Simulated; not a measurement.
Band offset of SrZrO3/BaZrO3 (001) on SrZrO3 by the potential line-up, from a (001) superlattice of 4 unit cells of SrZrO3 and 5 of BaZrO3 (both in the cubic perovskite type), in-plane lattice that of SrZrO3; the cell holds Sr4O27Zr9Ba5 (SrZrO3 held in this type, which need not be the stable form; untilted and non-polar, as the cell's symmetry holds it, where a distortion can lie lower). Offsets are the edge of BaZrO3 less that of SrZrO3.

Levels used, each named beside its values: PBE (plane waves to 420 eV, PAW); HSE06 (plane waves to 420 eV, PAW). Geometries and values that name no level are of the first. Scalar-relativistic, without spin–orbit coupling; PBE gaps are too small against experiment. Its k-point mesh 6×6×1, Fermi–Dirac width 0.01 eV. HSE06 ran on meshes of its own (5×5×5); its edges and gaps are taken over the mesh and over extra points off it, mostly where PBE has its edges.

```tsv
quantity (eV)	SrZrO3	BaZrO3
valence edge over the bulk's mean potential (HSE06)	4.367	3.635
conduction edge over the same (HSE06)	9.185	8.285
```

In the superlattice the mean electrostatic potential energy in BaZrO3 lies +0.579 eV against that in SrZrO3 (PBE).

Question: Work out the offsets and the type of alignment.

Answer: Valence: 3.635 − (4.367) + (+0.579) = -0.153 eV. Conduction: 8.285 − (9.185) + (+0.579) = -0.321 eV. The junction is type II (staggered).
